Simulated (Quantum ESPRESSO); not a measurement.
Variants of one calculation on La (P-1, 2 atoms in the cell)

```
La
1.0
    3.76095     0.00000     0.00000
   -1.88048     3.25708     0.00000
    0.00000     0.00000     6.10626
La
2
Cartesian
  0.03577   2.12697   1.56979
  1.84471   1.13011   4.53647
```

Base run A: PBE, GBRV 1.5 ultrasoft (PBE) pseudopotentials run with Quantum ESPRESSO, self-consistent single point.

Its settings: ecutwfc = 40 Ry; ecutrho = 200 Ry; occupations = smearing; smearing = fd; degauss = 0.0073499 Ry; potentials = {La: la_pbe_v1.uspp.F.UPF}; K_POINTS = automatic 10 10 5 0 0 0; conv_thr = 1e-10 Ry.

The starting cell was generated: these elements placed on a structure prototype, without a prior relaxation; it need not be a known phase or ordering of this composition. Its atoms were displaced at random from the sites of space group no. 194.

ΔF is the free energy per atom less that of run A. A dash stands where there is no value to compare (another energy zero or no entropy term, no result, no spin, no clean gap, or a mesh too coarse for one). Absolute energies have different zeros for different potentials, functionals, Hubbard and dispersion terms and are not compared across them.

Run A gave: pressure (GPa) 0.48; largest force (eV/Å) 0.136; k-points 252.

Runs:
- B: degauss: 0.0073499 Ry → 0.002205 Ry; K_POINTS: automatic 10 10 5 0 0 0 → automatic 7 7 4 0 0 0 (a coarse mesh for so narrow a smearing in a metal: its force and ΔF are not converged with k-points)
- C: input_dft: default → blyp [BLYP]
- D: ecutwfc: 40 Ry → 70 Ry; ecutrho: 200 Ry → 350 Ry
- E: vdw_corr: default → grimme-d3; dftd3_version: default → 3; dftd3_threebody: default → false [PBE-D3(0)]
- F: degauss: 0.0073499 Ry → 0.011025 Ry
- G: mixing_beta: default → 0.5; mixing_mode: default → plain
- H: ecutwfc: 40 Ry → 50 Ry; ecutrho: 200 Ry → 400 Ry; pseudopotentials: {La: la_pbe_v1.uspp.F.UPF} → {La: La.GGA-PBE-paw-v1.0.UPF}
- I: mixing_beta: default → 0.4
- J: input_dft: default → vdw-df-cx [vdW-DF-cx]

**Question.** What does run E change against A?

**Answer.** The pressure goes from 0.48 to -1.32 GPa and the largest force hardly changes (0.136 to 0.138 eV/Å).

**Question.** What does run C change against A?

**Answer.** The pressure goes from 0.48 to 2.43 GPa and the largest force goes from 0.136 to 0.141 eV/Å.

| run | ΔF (meV/atom) | pressure (GPa) | largest force (eV/Å) | k-points |
|---|---|---|---|---|
| A | 0.00 | 0.48 | 0.136 | 252 |
| B | 40.9 | 0.47 | 0.052 | 99 |
| C | – | 2.43 | 0.141 | 252 |
| D | -0.99 | 0.48 | 0.136 | 252 |
| E | – | -1.32 | 0.138 | 252 |
| F | -38.3 | 0.60 | 0.143 | 252 |
| G | 0.00 | 0.48 | 0.136 | 252 |
| H | – | 0.44 | 0.136 | 252 |
| I | 0.00 | 0.48 | 0.136 | 252 |
| J | – | -1.47 | 0.136 | 252 |
